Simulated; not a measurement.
Start of a relaxation of HfS2 on HfS2 (HfS2 octahedral (1T); facing S atop S, which symmetry holds and which is mostly a maximum against sliding):

```
CELL_PARAMETERS angstrom
      3.61773     0.00000     0.00000
     -1.80887     3.13305     0.00000
      0.00000     0.00000    26.90000
ATOMIC_POSITIONS crystal
  S  0.66667 0.33333 0.33457
  Hf 0.00000 0.00000 0.38848
  S  0.33333 0.66667 0.44238
  S  0.33333 0.66667 0.55762
  Hf 0.00000 0.00000 0.61152
  S  0.66667 0.33333 0.66543
```

Calculation: PBE (plane waves to 420 eV, PAW). No spin–orbit coupling. Its k-point mesh 9×9×1, Fermi–Dirac width 0.01 eV. A dipole correction is on.

Without a dispersion term the force test is met over a range of spacings. Held fixed: the whole cell; free forces relaxed under 0.012 eV/Å.

Q: What does it relax into, and how much energy is released?

A: The energy falls by 0.120 eV, and the end has space group P-6m2, which the start had and the run cannot lower; the largest move of an atom within the cell is 0.630 Å (S6).

```
CELL_PARAMETERS angstrom
      3.61773     0.00000     0.00000
     -1.80887     3.13305     0.00000
      0.00000     0.00000    26.90000
ATOMIC_POSITIONS crystal
  S  0.66667 0.33333 0.31115
  Hf 0.00000 0.00000 0.36548
  S  0.33333 0.66667 0.41982
  S  0.33333 0.66667 0.58018
  Hf 0.00000 0.00000 0.63452
  S  0.66667 0.33333 0.68885
```
